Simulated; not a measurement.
Bond-angle distributions (per cent of the angles at each element, bins of 10°) of a relaxed model of amorphous As$_{24}$Sb$_{24}$ at 6.50 g/cm³. All values below come from PBE-D3(BJ), scalar-relativistic without spin-orbit coupling (plane waves to 420 eV, PAW).

A CHGNet melt-quench gave the starting glass, which DFT then relaxed. The hot cell started wider than the set density and was brought back towards it in steps. It is the lowest in DFT energy of 3 quenches. It is a model cell: composition and starting density were chosen by hand, and all elements were melted together. The geometry includes D3(BJ) dispersion. Its density started from a set value of 5.63 and ended at 6.50 g/cm³. Cooling (nominally 53 K/ps over its main leg) ran many orders faster than in experiment, which tends to leave more defects and strain. One small periodic cell is one sample of the glass; other quenches scatter about these values. Volume and shape were free in the relaxation. Stress components on the final sampling reach 0.9 GPa. On a 2×2×2 Γ-centred mesh force components of up to 0.39 eV/Å stay, since the relaxation ran on one k-point at (1/4, 1/4, 1/4).

Bonds are counted up to As-As 2.78 Å, As-Sb 3.02 Å, Sb-Sb 3.32 Å.

```csv
angle (°),at As,at Sb
50-60,0,2
60-70,2,3
70-80,2,12
80-90,27,20
90-100,25,21
100-110,24,15
110-120,6,3
120-130,2,8
130-140,3,3
140-150,1,5
150-160,5,4
160-170,3,3
170-180,1,1
```

They go with these counts of neighbours of either element within the cut-offs: As mean 3.5, most often 4; Sb mean 4.2, most often 5.
